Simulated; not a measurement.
# ZrSiO4 (I4₁/amd, No. 141)

Level of theory: LDA (plane waves, PAW).

Numerical settings: plane-wave cutoff 520 eV, 8×8×8 k mesh, scalar-relativistic PAW data made under PBE.

Cell (relaxed at this level):

Space group I4₁/amd, origin choice 1 (No. 141); a = b = 6.562 Å, c = 5.937 Å, α = β = γ = 90.00°

```json
[
 {"atom": "Zr", "site": "4a", "symmetry": "-4m2", "x": "0.0000", "y": "0.0000", "z": "0.0000"},
 {"atom": "Si", "site": "4b", "symmetry": "-4m2", "x": "0.0000", "y": "0.0000", "z": "0.5000"},
 {"atom": "O", "site": "16h", "symmetry": ".m.", "x": "0.3154", "y": "0.0000", "z": "0.0691"}
]
```
(The calculation used a cell of 12 atoms; values per cell refer to that cell.)

```yaml
Voigt–Reuss–Hill bulk modulus: 236 GPa
polycrystal shear modulus (Hill average): 107 GPa
young_modulus: 278 GPa
poisson_ratio: 0.304
```

Elastic constants are with the ions relaxed.

Computed values are for the static lattice.
